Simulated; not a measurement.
We look at the energy of configuration A over configuration B. The value is E(A) − E(B).

Cell A: a slab of WC (P-6m2) cut along (0001), 37 atoms, hexagonal cell of 8.77 Å (66.5 Å²), symmetry P3m1 within 0.02 Å, 5.1 Å thick under 17 Å of vacuum, in-plane vectors held at the crystal's; planes from bottom to top: W9 | C9 | W9 | C9 | Mo, its two faces unlike (dipole correction applied); added, foreign or displaced atoms, above the top plane: Mo bound to 3 C at 1.91 Å; spin state with PBE: run without spin, k-point mesh 3×3×1.
```yaml
crystal:
  lattice:
    - [8.76609, 0.00000, 0.00000]
    - [-4.38304, 7.59165, 0.00000]
    - [0.00000, 0.00000, 21.83850]
  atoms:
    - { symbol: W, position: [0.00027, 0.99973, 0.37087] }
    - { symbol: C, position: [0.11019, 0.22176, 0.43059] }
    - { symbol: W, position: [0.99968, 0.00032, 0.50232] }
    - { symbol: C, position: [0.11386, 0.22360, 0.55288] }
    - { symbol: W, position: [0.00027, 0.33387, 0.37087] }
    - { symbol: C, position: [0.11164, 0.55661, 0.43205] }
    - { symbol: W, position: [0.99968, 0.33269, 0.50232] }
    - { symbol: C, position: [0.11010, 0.55354, 0.55264] }
    - { symbol: W, position: [0.99979, 0.66656, 0.37160] }
    - { symbol: C, position: [0.11164, 0.88836, 0.43205] }
    - { symbol: W, position: [0.99693, 0.66513, 0.50217] }
    - { symbol: C, position: [0.11010, 0.88990, 0.55264] }
    - { symbol: W, position: [0.33344, 0.00021, 0.37160] }
    - { symbol: C, position: [0.44418, 0.22169, 0.43215] }
    - { symbol: W, position: [0.33487, 0.00307, 0.50217] }
    - { symbol: C, position: [0.44642, 0.22618, 0.56086] }
    - { symbol: W, position: [0.33326, 0.33330, 0.37101] }
    - { symbol: C, position: [0.44418, 0.55582, 0.43215] }
    - { symbol: W, position: [0.33036, 0.33185, 0.50001] }
    - { symbol: C, position: [0.44642, 0.55358, 0.56086] }
    - { symbol: W, position: [0.33344, 0.66656, 0.37160] }
    - { symbol: C, position: [0.44339, 0.88836, 0.43205] }
    - { symbol: W, position: [0.33487, 0.66513, 0.50217] }
    - { symbol: C, position: [0.44646, 0.88990, 0.55264] }
    - { symbol: W, position: [0.66613, 0.99973, 0.37087] }
    - { symbol: C, position: [0.77824, 0.22176, 0.43059] }
    - { symbol: W, position: [0.66731, 0.00032, 0.50232] }
    - { symbol: C, position: [0.77640, 0.22360, 0.55288] }
    - { symbol: W, position: [0.66670, 0.33330, 0.37101] }
    - { symbol: C, position: [0.77831, 0.55582, 0.43215] }
    - { symbol: W, position: [0.66815, 0.33185, 0.50001] }
    - { symbol: C, position: [0.77382, 0.55358, 0.56086] }
    - { symbol: W, position: [0.66670, 0.66674, 0.37101] }
    - { symbol: C, position: [0.77824, 0.88981, 0.43059] }
    - { symbol: W, position: [0.66815, 0.66964, 0.50001] }
    - { symbol: C, position: [0.77640, 0.88614, 0.55288] }
    - { symbol: Mo, position: [0.55556, 0.44444, 0.60450] }
```

Cell B: a slab of WC (P-6m2) cut along (0001), 37 atoms, hexagonal cell of 8.77 Å (66.5 Å²), symmetry P3m1 within 0.02 Å, 5.4 Å thick under 16 Å of vacuum, in-plane vectors held at the crystal's; planes from bottom to top: W9 | C9 | W9 | C9 | Mo, its two faces unlike (dipole correction applied); added, foreign or displaced atoms, above the top plane: Mo bound to 3 C at 1.98 Å; spin state with PBE: net moment 1.6 μB a cell, k-point mesh 3×3×1.
```
CELL_PARAMETERS angstrom
      8.76609     0.00000     0.00000
     -4.38304     7.59165     0.00000
      0.00000     0.00000    21.83850
ATOMIC_POSITIONS crystal
  W  0.99881 0.99919 0.37129
  C  0.11143 0.22238 0.43037
  W  0.00143 0.00186 0.50227
  C  0.12612 0.22973 0.55897
  W  0.99881 0.33295 0.37129
  C  0.11099 0.55568 0.43158
  W  0.00143 0.33290 0.50227
  C  0.11221 0.55446 0.55216
  W  0.00000 0.66667 0.37118
  C  0.11099 0.88865 0.43158
  W  0.00000 0.66667 0.50135
  C  0.11221 0.89108 0.55216
  W  0.33372 0.99919 0.37129
  C  0.44428 0.22238 0.43037
  W  0.33377 0.00186 0.50227
  C  0.43694 0.22973 0.55897
  W  0.33333 0.33333 0.36791
  C  0.44428 0.55523 0.43037
  W  0.33333 0.33333 0.49446
  C  0.43694 0.54055 0.55897
  W  0.33372 0.66786 0.37129
  C  0.44380 0.88857 0.43219
  W  0.33377 0.66524 0.50227
  C  0.44126 0.88730 0.55326
  W  0.66667 0.00000 0.37230
  C  0.77810 0.22287 0.43219
  W  0.66667 0.00000 0.50395
  C  0.77937 0.22540 0.55326
  W  0.66747 0.33295 0.37129
  C  0.77802 0.55568 0.43158
  W  0.66480 0.33290 0.50227
  C  0.77558 0.55446 0.55216
  W  0.66747 0.66786 0.37129
  C  0.77810 0.88857 0.43219
  W  0.66480 0.66524 0.50227
  C  0.77937 0.88730 0.55326
  Mo 0.33333 0.33333 0.61381
```

Computed with an electronic-structure code (plane waves, PAW), its PAW set soft_1, cutoff 420 eV, 500 eV for r2SCAN. The structures are at rest with PBE, within the held lattices; other levels are single points on them. Neutral cells; Fermi-Dirac smearing of at most 0.05 eV in the solids, energies taken to zero width. The lattices are those relaxed with PBE, so at other levels the solids can be strained, which adds to the spread. Larger cells are relaxed from a start prepared with the learned potential CHGNet, on a coarser mesh till forces fall under 0.03 eV/Å, which some starts already meet. A dispersion term (D3(BJ), or D4 for r2SCAN) was computed beside these levels and is taken off wherever the name lacks it. Space groups of crystals are read within 0.01 Å. No zero-point or thermal terms. No structure search was made; lower ones may exist. Spin-orbit coupling is left out. B's spin state is the one reached from its starting moments, not a proven ground state. A was run without spin at both levels, so a magnetic state of it, which may lie lower, wasn't tried, and part of the small shift between the functionals may come from this. Values are for these cell sizes. The state moves with the level: B has a net moment of 1.4 μB with r2SCAN and 1.6 μB with PBE. Cell A has symmetry P3m1 within 0.02 Å and got no random move, so less symmetric positions, which may lie lower, weren't tried.

Task: Give the value at the level PBE.

Result: -1.82 eV for A less B, so A lies lower.

Task: How does the value move with the functional?

Result: 
| Level | value (eV) | less PBE |
|---|---|---|
| r2SCAN | -1.71 | 0.11 |

The levels shown span 0.11 eV, from PBE (-1.82) to r2SCAN (-1.71).

The program is an electronic-structure code.
